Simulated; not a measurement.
Structures of equal composition on the (100) surface of 3C silicon carbide (Si plane on top): 1x1 symmetric dihydride; 1x1 canted dihydride. The slabs share one bottom face, and each structure is named by its start. These are constructed structures in small cells; real faces may alloy, dewet or reconstruct in larger ones, and not all known structures of the face are among them. Slabs of about 9 Å with all that they carry, Fermi-Dirac smearing of 0.025 eV. Bottom of the slabs: dihydride, held. Relaxed from the named starts with such symmetry as they have, on meshes of like density; energies extrapolated to zero smearing; no spin-orbit coupling, no U. Spin-polarised runs, if any, are marked in brackets, and their order is one that fits the cell; the others ran without spin. Where a second, spin-polarised start was run, the lower counts.

Host crystal: 3C silicon carbide, with a band gap (PBE, scalar-relativistic without spin-orbit coupling).

These are PBE (plane waves to 420 eV, PAW) values and carry that method's errors.

### Question
Order them by energy per 1x1 cell (lowest first) at the level PBE.

### Answer
1x1 canted dihydride (0.000 eV), 1x1 symmetric dihydride (1.411 eV)
